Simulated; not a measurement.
## Binding of PtSe2 on PtSe2 near contact

Two rigid sheets, PtSe2 (1T) above PtSe2 (1T) (upper sheet straight over the lower one, metal over metal), each with the shape of the free sheet, in a cell of 11.90 Å² and 30 Å height. The binding is the energy over the separate sheets in the same cell, negative where they attract. The registry is imposed and needn't be the lowest. Level of theory: PBE with D3(BJ) dispersion (plane waves to 420 eV, PAW). All rows share a 12×12×1 k mesh and Fermi-Dirac smearing of 0.05 eV (energies taken to zero smearing), without spin polarisation or spin-orbit coupling. d is the gap between the facing planes of atoms.

| d (Å) | binding (meV/Å²) |
|---|---|
| 2.15 | ? |
| 2.30 | -35.03 |
| 2.45 | -35.29 |
| 2.65 | -34.07 |
| 2.85 | -31.92 |
| 3.05 | -29.34 |
| 3.35 | -25.21 |

Q: Fit binding against d with a cubic, and predict the withheld value at d = 2.15.

A: With u = d - 2.8, the rows have u = -0.5000, -0.3500, -0.1500, 0.0500, 0.2500, 0.5500. Least squares gives binding = -32.580 + 11.686·u + 8.495·u² - 9.856·u³. Residuals (row less fit): 0.037, -0.083, 0.038, 0.056, -0.058, 0.013; standard error 0.091 (degrees of freedom: 2). The fitted curve has its minimum at d = 2.40, where binding = -35.26. Its curvature there, about 41 meV/Å⁴ or 6.6 × 10¹⁹ N/m³, is a rough spring constant between rigid sheets, since a cubic over an ångström misses higher terms. With masses of 4.93 (PtSe2) and 4.93 (PtSe2) × 10⁻⁶ kg/m² it puts the breathing vibration, √[K(1/ρ₁ + 1/ρ₂)]/(2πc), at roughly 25 cm⁻¹. At the withheld row, u = -0.6500, so binding = -32.580 + 11.686 × (-0.6500) + 8.495 × (-0.6500)² - 9.856 × (-0.6500)³ = -33.880 meV/Å². The calculation gives -32.94 meV/Å², 0.940 meV/Å² above the prediction (9.3 % of the range of binding in the table). The row lies outside the fitted rows, so this is an extrapolation.

Wider gaps were run too and aren't shown. The withheld row lies on the repulsive wall. Only series whose minimum lies among the shown rows, and that the cubic meets within 3 % of their range, are tabulated.

Each row is one calculation, so residuals can be the form's limits or numerical noise.
